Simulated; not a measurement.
Base system: C in the diamond structure (space group Fd-3m, No. 227; a = 3.572 Å). Axes: x, y, z lie along the cube axes.

Method: PBE (PAW, no SOC).

Before the change:

- Valley order: a point along ⟨100⟩, about 1.2 Å⁻¹ from Γ 4.13 eV
- Valence-band top at Γ: 0.00, 0.00, 0.00 eV
- Smallest direct gap: 5.58 eV

Modification: compressive biaxial strain of 3.00 % in the plane normal to [001], as in epitaxy on a mismatched substrate; the out-of-plane cell vector and the atoms relax.

Task: What happens to the valley order?

Result: The valley order (the lowest conduction-band minima on the path, energy above the VBM, named in the base's zone) changes from a point along ⟨100⟩, about 1.2 Å⁻¹ from Γ 4.13 eV to a point along [100], about 1.3 Å⁻¹ from Γ 3.75 eV; a point along [001], about 1.3 Å⁻¹ from Γ 4.66 eV.

Task: What happens to the valence-band top at Γ?

Result: The valence-band top at Γ (three highest levels, from the VBM) becomes 0.00, 0.00, -0.62 eV (base: 0.00, 0.00, 0.00 eV).

Task: What happens to the smallest direct gap?

Result: The smallest direct gap shrinks by 0.20 eV to 5.38 eV.

Task: What does the calculation give for the out-of-plane strain after the change?

Result: The out-of-plane strain is +0.73 %.

No phonon test of stability was made.
